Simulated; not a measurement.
Consider MgO in the rock salt structure (space group Fm-3m, No. 225; a = 4.2544 Å). Axes: x, y, z lie along the cube axes.

Modification: tensile biaxial strain of 1.16 % in the plane normal to [110], as in epitaxy on a mismatched substrate; the out-of-plane cell vector and the atoms relax.

Levels (PAW, earlier PAW set): PBE (420 eV, without spin-orbit coupling); r2SCAN (500 eV, without spin-orbit coupling); HSE06 (420 eV, no SOC); PBE+SOC (420 eV, spin-orbit coupling included); HSE06+SOC (420 eV, with spin-orbit coupling).

One geometry, relaxed with PBE, under each level:

The valence-band top lists the three highest levels at Γ (Kramers pairs under SOC), from the VBM.

| level | band gap | lowest conduction level above the VBM at special points | valence-band top at Γ | electron mass | pressure |
|---|---|---|---|---|---|
| PBE | 4.23 eV | Γ 4.23 eV; R 7.51 eV; S 7.61 eV; X 9.00 eV | 0.00, -0.04, -0.12 eV | 0.33 mₑ (at Γ) | -26.6 kbar |
| r2SCAN | 5.11 eV | Γ 5.11 eV; R 8.41 eV; S 8.51 eV; X 9.92 eV | – | 0.35 mₑ (at Γ) | -77.5 kbar |
| HSE06 | [?] | [?] | – | – | – |
| PBE+SOC | 4.23 eV | Γ 4.23 eV; R 7.51 eV; S 7.60 eV; X 9.00 eV | 0.00, -0.05, -0.12 eV | 0.33 mₑ (at Γ) | -26.6 kbar |
| HSE06+SOC | [?] | [?] | 0.00, -0.04, -0.12 eV | – | – |

Problem. Give the withheld HSE06 and HSE06+SOC results.

Solution. 
- HSE06, band gap: 5.93 eV
- HSE06, lowest conduction level above the VBM at special points: Γ 5.93 eV; R 9.26 eV; S 9.36 eV
- HSE06+SOC, band gap: 5.92 eV
- HSE06+SOC, lowest conduction level above the VBM at special points: Γ 5.92 eV; R 9.25 eV; S 9.36 eV

A biaxial case was relaxed in a doubled cell and then solved in the primitive one. Single points use the geometry relaxed with PBE. Their cutoffs differ, which shifts pressures a little. Differences between runs with and without spin-orbit coupling are approximate. Masses are band curvatures over ±0.01 Å⁻¹ around the edge. Stability against distortions was not tested. Labels are those of the standard path for the cell's own space group.
